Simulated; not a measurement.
The parent structure is ZnO in the wurtzite structure (space group P6_3mc, No. 186).

```
ZnO
1.0
    3.23084     0.00000     0.00000
   -1.61542     2.79799     0.00000
    0.00000     0.00000     5.21584
Zn O
2 2
Direct
  0.66667   0.33333   0.00206
  0.33333   0.66667   0.50206
  0.66667   0.33333   0.62314
  0.33333   0.66667   0.12314
```

Method: PBEsol, scalar-relativistic without spin-orbit coupling, earlier PAW set.

Before the change:

The volume per atom comes out as 11.79 Å³.

Now apply this change: full substitution O → C; the structure is relaxed again.

Question: Estimate the effect on the volume per atom.

Answer: The volume per atom shrinks by 0.13 Å³ (11.79 Å³ → 11.66 Å³).

Whether these cells are dynamically stable was not tested. As relaxed here, ZnC is a hypothetical phase, not in the database extracts checked. All final runs are without spin polarisation. ZnC (to P6_3/mmc) changed shape or symmetry markedly on relaxing and may have left the parent's structure type.
